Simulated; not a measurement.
Consider SiC in the zinc blende structure (space group F-43m, No. 216).

```
CELL_PARAMETERS angstrom
      0.00000     2.18988     2.18988
      2.18988     0.00000     2.18988
      2.18988     2.18988     0.00000
ATOMIC_POSITIONS crystal
  C  0.75000 0.75000 0.75000
  Si 0.00000 0.00000 0.00000
```

Cartesian axes are those of the cell as printed.

Method: PBE (PAW; 420 eV plane waves; no spin-orbit coupling).

One thing is altered: tensor shear ε_yz = +3.56 % (engineering shear γ = 0.0712); the atoms relax in the strained cell.

Q: Predict the stress tensor and what it implies for the stiffness.

A: Stress of the strained cell less that of the base (GPa, compression positive):
```
  -0.04    0.00    0.00
   0.00    1.11  -17.11
   0.00  -17.11    1.11
```

Then −Δσ/γ with γ = 2ε = 0.0712 gives secant stiffness values (nonlinear terms included at this strain): C44 ≈ 240 GPa.

As a check, the harmonic strain energy −½ V₀ Δσ:ε is 40 meV/atom; the computed energy rise is 40 meV/atom.

Stability against distortions was not tested.
